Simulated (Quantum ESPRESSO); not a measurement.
Input and output of a self-consistent single point for SrAlGe (P-6m2, 3 atoms in the cell) (Quantum ESPRESSO)

Level of theory: PBEsol, GBRV 1.5 ultrasoft (PBESOL) pseudopotentials (plane waves; Quantum ESPRESSO).

The input file:

```fortran
&CONTROL
  calculation = 'scf',
  prefix = 'run',
  outdir = './tmp/',
  pseudo_dir = './',
  verbosity = 'high',
  tprnfor = .true.,
  tstress = .true.,
/
&SYSTEM
  ibrav = 4,
  celldm(1) = 8.2718879859,
  celldm(3) = 1.112300274524,
  nat = 3,
  ntyp = 3,
  ecutwfc = 50,
  ecutrho = 250,
  occupations = 'smearing',
  smearing = 'gaussian',
  degauss = 0.0147,
/
&ELECTRONS
  conv_thr = 1.0d-9,
  mixing_beta = 0.7,
/
ATOMIC_SPECIES
Sr    87.6200  sr_pbesol_v1.uspp.F.UPF
Al    26.9815  al_pbesol_v1.uspp.F.UPF
Ge    72.6300  ge_pbesol_v1.4.uspp.F.UPF
ATOMIC_POSITIONS {crystal}
Sr    0.0000000000    0.0000000000    0.0000000000
Al    0.6666666667    0.3333333333    0.5000000000
Ge    0.3333333333    0.6666666667    0.5000000000
K_POINTS {automatic}
9 9 7  0 0 0
```

Log, with long lists cut:

```
     G-vector sticks info
     --------------------
     sticks:   dense  smooth     PW     G-vecs:    dense   smooth      PW
     Sum        1165     955    283                36323    26147    4109

     bravais-lattice index     =            4
     lattice parameter (alat)  =       8.2719  a.u.
     unit-cell volume          =     545.2135 (a.u.)^3
     number of atoms/cell      =            3
     number of atomic types    =            3
     number of electrons       =        27.00
     number of Kohn-Sham states=           18
     kinetic-energy cutoff     =      50.0000  Ry
     charge density cutoff     =     250.0000  Ry
     scf convergence threshold =      1.0E-09
     mixing beta               =       0.7000
     number of iterations used =            8  plain     mixing
     Exchange-correlation= SLA  PW   PSX  PSC
                           (   1   4  10   8   0   0   0)

     crystal axes: (cart. coord. in units of alat)
               a(1) = (   1.000000   0.000000   0.000000 )
               a(2) = (  -0.500000   0.866025   0.000000 )
               a(3) = (   0.000000   0.000000   1.112300 )

     reciprocal axes: (cart. coord. in units 2 pi/alat)
               b(1) = (  1.000000  0.577350 -0.000000 )
               b(2) = (  0.000000  1.154701  0.000000 )
               b(3) = (  0.000000 -0.000000  0.899038 )

     ./sr_pbesol_v1.uspp.F.UPF
     Pseudo is Ultrasoft + core correction, Zval = 10.0
     Using radial grid of  883 points,  6 beta functions with:
     Q(r) pseudized with  6 coefficients,  rinner =    1.400   1.400   1.400
                                                       1.400   1.400

     ./al_pbesol_v1.uspp.F.UPF
     Pseudo is Ultrasoft + core correction, Zval =  3.0
     Using radial grid of  893 points,  3 beta functions with:
     Q(r) pseudized with  8 coefficients,  rinner =    0.900   0.900   0.900
   [... lines left out ...]
         1        Sr     tau(   1) = (   0.0000000   0.0000000   0.0000000  )
         2        Al     tau(   2) = (   0.5000000   0.2886751   0.5561501  )
         3        Ge     tau(   3) = (  -0.0000000   0.5773503   0.5561501  )

   Crystallographic axes

     site n.     atom                  positions (cryst. coord.)
         1        Sr     tau(   1) = (  0.0000000  0.0000000  0.0000000  )
         2        Al     tau(   2) = (  0.6666667  0.3333333  0.5000000  )
         3        Ge     tau(   3) = (  0.3333333  0.6666667  0.5000000  )

     number of k points=    48  Gaussian smearing, width (Ry)=  0.0147
                       cart. coord. in units 2pi/alat
        k(    1) = (   0.0000000   0.0000000   0.0000000), wk =   0.0035273
        k(    2) = (   0.0000000   0.0000000   0.1284340), wk =   0.0070547
        k(    3) = (   0.0000000   0.0000000   0.2568679), wk =   0.0070547
   [... 45 lines left out ...]

     Dense  grid:    36323 G-vectors     FFT dimensions: (  45,  45,  48)

     Smooth grid:    26147 G-vectors     FFT dimensions: (  40,  40,  45)

     Initial potential from superposition of free atoms

     starting charge      26.9661, renormalised to      27.0000

     negative rho (up, down):  6.507E-02 0.000E+00
     Self-consistent Calculation

     iteration #  1     ecut=    50.00 Ry     beta= 0.70
     Davidson diagonalization with overlap

---- Real-time Memory Report at c_bands before calling an iterative solver
           163 MiB given to the printing process from OS
            75 MiB allocation reported by mallinfo(arena+hblkhd)
------------------
     ethr =  1.00E-02,  avg # of iterations =  3.4

     Threshold (ethr) on eigenvalues was too large:
     Diagonalizing with lowered threshold

     Davidson diagonalization with overlap

---- Real-time Memory Report at c_bands before calling an iterative solver
           237 MiB given to the printing process from OS
           107 MiB allocation reported by mallinfo(arena+hblkhd)
------------------
     ethr =  2.98E-04,  avg # of iterations =  2.6

     negative rho (up, down):  6.567E-02 0.000E+00

     total energy              =    -289.99540543 Ry
     estimated scf accuracy    <       0.08330026 Ry

     iteration #  2     ecut=    50.00 Ry     beta= 0.70
     Davidson diagonalization with overlap

   [... lines left out ...]
     estimated scf accuracy    <       0.00102391 Ry

   [... 3 blocks of this kind left out ...]

     iteration #  7     ecut=    50.00 Ry     beta= 0.70
     Davidson diagonalization with overlap

---- Real-time Memory Report at c_bands before calling an iterative solver
           247 MiB given to the printing process from OS
           117 MiB allocation reported by mallinfo(arena+hblkhd)
------------------
     ethr =  2.13E-10,  avg # of iterations =  4.0

     negative rho (up, down):  6.690E-02 0.000E+00

     total energy              =    -290.01836823 Ry
     estimated scf accuracy    <          5.7E-09 Ry

     iteration #  8     ecut=    50.00 Ry     beta= 0.70
     Davidson diagonalization with overlap

---- Real-time Memory Report at c_bands before calling an iterative solver
           247 MiB given to the printing process from OS
           118 MiB allocation reported by mallinfo(arena+hblkhd)
------------------
     ethr =  2.09E-11,  avg # of iterations =  2.5

     negative rho (up, down):  6.690E-02 0.000E+00
     End of self-consistent calculation

          k = 0.0000 0.0000 0.0000 (  3261 PWs)   bands (ev):

   -28.1607 -16.9662 -16.9662 -16.9317 -16.9283 -16.9283 -10.2537 -10.1275
   -10.1275  -2.7028   5.6649   6.0871   6.0871   6.5638   7.7505   9.9230
     9.9230  11.3908

     occupation numbers
     1.0000   1.0000   1.0000   1.0000   1.0000   1.0000   1.0000   1.0000
     1.0000   1.0000   1.0000   1.0000   1.0000   1.0000   0.0132   0.0000
     0.0000   0.0000

          k = 0.0000 0.0000 0.1284 (  3231 PWs)   bands (ev):

   -28.1605 -16.9662 -16.9662 -16.9316 -16.9283 -16.9283 -10.2662 -10.1267
   -10.1267  -2.6283   4.8707   6.1410   6.1410   7.0824   8.1973   9.5399
     9.5399  11.2405

     occupation numbers
     1.0000   1.0000   1.0000   1.0000   1.0000   1.0000   1.0000   1.0000
     1.0000   1.0000   1.0000   1.0000   1.0000   0.9939   0.0000   0.0000
     0.0000   0.0000

   [... 46 blocks of this kind left out ...]

     the Fermi energy is     7.4367 ev

!    total energy              =    -290.01836823 Ry
     estimated scf accuracy    <          1.6E-10 Ry
     smearing contrib. (-TS)   =      -0.00196325 Ry
     internal energy E=F+TS    =    -290.01640499 Ry

     The total energy is F=E-TS. E is the sum of the following terms:
     one-electron contribution =    -173.52902755 Ry
     hartree contribution      =     102.87002390 Ry
     xc contribution           =     -79.92583554 Ry
     ewald contribution        =    -139.43156580 Ry

     convergence has been achieved in   8 iterations

     negative rho (up, down):  6.690E-02 0.000E+00

     Forces acting on atoms (cartesian axes, Ry/au):

     atom    1 type  1   force =     0.00000000    0.00000000    0.00000000
   [... zero for the other atoms too ...]

     Total force =     0.000000     Total SCF correction =     0.000000

     negative rho (up, down):  6.690E-02 0.000E+00
          total   stress  (Ry/bohr**3)                   (kbar)     P=      -35.31
  -0.00025131   0.00000000  -0.00000000          -36.97        0.00       -0.00
   0.00000000  -0.00025131   0.00000000            0.00      -36.97        0.00
   0.00000000   0.00000000  -0.00021755            0.00        0.00      -32.00

   JOB DONE.
```

The run converged in 8 iterations.

The starting cell comes from a database of computed structures (which also holds hypothetical and non-ambient phases and stackings), without a prior relaxation at this level. Its lattice was rescaled by a random factor within 2.5 % of one. With a pressure of about -4 GPa the cell is away from its equilibrium volume at this level.

Cost on one core of a shared machine: roughly 50 s.
